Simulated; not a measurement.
Functionals compared on a constructed model of the (100) surface of alpha tin, top plane replaced by N dimers, 2x1 (bottom of the slab: dihydride, held), in the program (plane waves, PAW). The structure was relaxed with PBE; the other rows are single points on it. Cutoff 420 eV (500 eV for r2SCAN).

Slab: 20 atoms, 12.1 Å thick at the start with caps and adatoms (thin: gaps and levels are the slab's own); k 3x6x1, smearing 0.025 eV, dipole-corrected; 8 atoms held, the rest relaxed; start symmetry kept, larger cells not searched; no spin (no spin-polarised run to compare, though such a face may carry moments), no spin-orbit, no U. The slab shows no gap on its mesh. It is one candidate, not shown to be the stable structure of the face. These notes are the PBE run's.

```json
[
 {"functional": "PBE", "work function of the top face (eV)": "4.33", "rough cost of the single point": "–"},
 {"functional": "r2SCAN", "work function of the top face (eV)": "…", "rough cost of the single point": "roughly 5 core-minutes"}
]
```

**Question.** What belongs in the gaps?

**Answer.** 
- r2SCAN, work function of the top face (eV): 4.51

The program is a quantum-chemistry and plane-wave code.
